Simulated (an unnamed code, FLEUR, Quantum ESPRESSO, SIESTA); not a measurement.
## One structure in several programs: TiCo (Pm-3m, 2 atoms in the cell)

Self-consistent single point.

```yaml
crystal:
  lattice:
    - [2.95505, 0.00000, 0.00000]
    - [0.00000, 2.95505, 0.00000]
    - [0.00000, 0.00000, 2.95505]
  atoms:
    - { symbol: Ti, position: [0.00000, 0.00000, 0.00000], spin: 1.0 }
    - { symbol: Co, position: [0.50000, 0.50000, 0.50000], spin: 3.0 }
```
(The spins are starting values, not results.)

Shared settings, as the unnamed code writes them: kpoints.mp_grid.grid = 4 4 4; scf.occupations.method = gaussian; scf.occupations.width = 0.1 eV. Potentials and cutoffs stand in the table.

```tsv
code	model	pressure (GPa)	size of the net moment (μB/atom)	cutoff
Quantum ESPRESSO	PBE, SSSP 1.1.2 efficiency (PBE) pseudopotentials	3.60	0.27	50 Ry
FLEUR	PBE, all-electron FLAPW (FLEUR), scalar-relativistic valence	–	0.28	Kmax 3.5 1/bohr
SIESTA	GGA PBE, numerical atomic orbitals DZP, PseudoDojo PBE standard norm-conserving potentials (rewritten from UPF to PSML)	-2.68	0.37	grid 350 Ry
unnamed code	PBE, default PAW files	4.29	0.37	420 eV
```

A dash marks a value that a program does not give, or that is left out as unsure.

On the unnamed code's run: with one Co atom in the cell, the Co moments can only be parallel from cell to cell.

The spread over the programs that give each value: pressure within 6.97 GPa; size of the net moment within 0.10 μB/atom.

SIESTA uses small atom-centred bases, whose incompleteness enters pressures, forces and empty levels differently from a plane-wave cutoff. FLEUR treats all electrons, but the usual bases taken here (sphere radii, linearisation, local orbitals, empty states) were not tested for convergence, so the values are no reference for the others. The unnamed code's pressure is given at a fixed set of plane waves, as the other plane-wave codes print theirs; with its correction for the finite basis it is 4.36 GPa. In the pressure, SIESTA (by 6.62) lies more than 1 GPa from the median of the plane-wave programs.

On the base mesh (8 8 8) the same programs gave: the unnamed code pressure 5.98 GPa; Quantum ESPRESSO pressure 5.28 GPa; SIESTA pressure -0.76 GPa.

There the net moment per cell (two atoms) is 0.92 μB in the unnamed code and 0.86 μB in Quantum ESPRESSO. Both pressures and moments differ from the base mesh's, so the 4 4 4 mesh is too coarse for either, and the spread of the moments in the table is no measure of how far the programs differ on a converged mesh. All runs started from a ferromagnetic state; real TiCo is paramagnetic, without ordered moments.

The starting cell comes from a database of computed structures (which also holds hypothetical and non-ambient phases and stackings), without a prior relaxation at this level. Its lattice was rescaled by a random factor within 2.5 % of one.

Left out of this page: GPAW (failed or unconverged).

Keys are those of the unnamed code.
